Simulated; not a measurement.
**Fault energy of cubic AlN on sliding a {111} shuffle plane along <110>**

Cell of 6 layers at fixed height, atoms free along the normal alone. Materials are held in the type named, stable or not.

All values below come from PBE (plane waves to 420 eV, PAW). Spin–orbit coupling is left out; PBE gaps are too small against experiment.

```json
[
 {"slide (a/2<110>)": "0.1", "γ (mJ/m²)": "194"},
 {"slide (a/2<110>)": "0.2", "γ (mJ/m²)": "___"},
 {"slide (a/2<110>)": "0.3", "γ (mJ/m²)": "1503"},
 {"slide (a/2<110>)": "0.4", "γ (mJ/m²)": "2187"}
]
```

Problem. What belongs in the gaps?

Solution. 
- 0.2, γ (mJ/m²): 741
